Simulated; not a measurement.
Levels about the gap of amorphous Si20O32C6H16 (74 atoms in a cell of 1072 Å³, 1.80 g/cm³; zone centre alone, so wide bands show as single levels with stretches between that a denser mesh fills), at the geometry that PBE relaxed, where it gives 0.5 GPa on a denser mesh. The participation number counts the atoms over which a state spreads; weights are charges in smoothed Voronoi cells. The levels come from a single point, so bond lengths are those of that geometry. Method of the levels: PBE, scalar-relativistic without spin-orbit coupling. Sampling: the zone centre alone; Fermi-Dirac width 0.02 eV; no spin polarisation. At PBE the levels at both edges of the gap are localised (band-tail or defect states), and the next levels beyond them, at -1.42 and +1.64 eV, lie 3.1 eV apart at the zone centre and are still confined to a few atoms.

Preparation: random packing, a CHGNet melt and quench, and a DFT relaxation. O atoms were pushed apart under 1.9 Å during the dynamics, to hinder bonds among them. The hot cell started wider than the set density and was brought back towards it in steps. It is the lowest in DFT energy of 2 quenches. It is a model cell: composition and starting density were chosen by hand, and all elements were melted together. No dispersion term was used. Its density started from a set value of 1.80 and ended at 1.80 g/cm³. The quench (nominally 420 K/ps over its main leg) was far faster than any real one, so the model tends to hold more defects than a real film. Values belong to this one cell and scatter from quench to quench. The volume was held where the preparation left it and the shape relaxed, at a PBE pressure of 0.5 GPa. Stress components on the final sampling reach 0.5 GPa.

| E - E(highest filled), eV | filling | participation number | largest on | weight Si | weight O | weight C | weight H |
|---|---|---|---|---|---|---|---|
| -2.62 | filled | 4.6 | O, 2 neighbours | 0.13 | 0.59 | 0.15 | 0.13 |
| -2.53 | filled | 5.7 | C, 3 neighbours | 0.05 | 0.39 | 0.53 | 0.03 |
| -2.15 | filled | 11.1 | Si, 2 neighbours | 0.49 | 0.34 | 0.10 | 0.07 |
| -2.07 | filled | 11.0 | O, 1 neighbours | 0.26 | 0.42 | 0.15 | 0.17 |
| -2.03 | filled | 15.9 | O, 1 neighbours | 0.29 | 0.40 | 0.16 | 0.15 |
| -1.42 | filled | 9.1 | Si, 3 neighbours | 0.40 | 0.33 | 0.21 | 0.06 |
| 0.00 | filled | 5.2 | Si, 2 neighbours | 0.69 | 0.17 | 0.07 | 0.07 |
| 0.85 | empty | 3.3 | C, 3 neighbours | 0.06 | 0.32 | 0.48 | 0.14 |
| 1.64 | empty | 6.3 | C, 3 neighbours | 0.21 | 0.21 | 0.54 | 0.04 |
| 2.30 | empty | 9.6 | Si, 2 neighbours | 0.63 | 0.20 | 0.05 | 0.12 |
| 2.51 | empty | 26.7 | Si, 4 neighbours | 0.37 | 0.37 | 0.05 | 0.22 |
| 2.78 | empty | 20.4 | Si, 2 neighbours | 0.45 | 0.29 | 0.06 | 0.19 |
| 2.97 | empty | 31.1 | Si, 2 neighbours | 0.43 | 0.37 | 0.06 | 0.14 |
| 3.17 | empty | 25.5 | Si, 4 neighbours | 0.47 | 0.36 | 0.05 | 0.13 |

Most localised among these is the empty level at +0.85 eV, on a C atom, which has 3 neighbours (H 1.12 Å, O 1.23 Å, Si 1.94 Å).
